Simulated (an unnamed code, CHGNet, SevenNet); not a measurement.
TaGe2 (model structure, started from the AlB2 type, P6/mmm, No. 191, 3 atoms in the cell): properties by level of theory

```csv
level (code),equilibrium lattice constant a (Å),c axis length (Å)
CHGNet 0.3.0,4.522,2.807
CHGNet-r²SCAN,4.471,2.699
SevenNet-0,(withheld),2.724
SevenNet-l3i5,(withheld),(withheld)
LDA (unnamed code),(withheld),(withheld)
r²SCAN (unnamed code),4.644,(withheld)
```

Task: Fill in the missing entries.

Result: 
- SevenNet-0, equilibrium lattice constant a (Å): 4.746
- SevenNet-l3i5, equilibrium lattice constant a (Å): 4.813
- SevenNet-l3i5, c axis length (Å): 2.620
- LDA (unnamed code), equilibrium lattice constant a (Å): 4.582
- LDA (unnamed code), c axis length (Å): 2.664
- r²SCAN (unnamed code), c axis length (Å): 2.690

Caveats: the cell moved over 20 % in volume from its start, under density-functional theory as well as with the learned potentials. The unnamed code's density-functional and Hartree–Fock values are scalar-relativistic unless marked +SOC, with PAW data made under PBE.

Static lattice: no zero-point or thermal effects.

A model structure was made by putting elements into a prototype or built by hand; it is no filed structure, need not be a known phase, and can be a saddle point held by its symmetry.
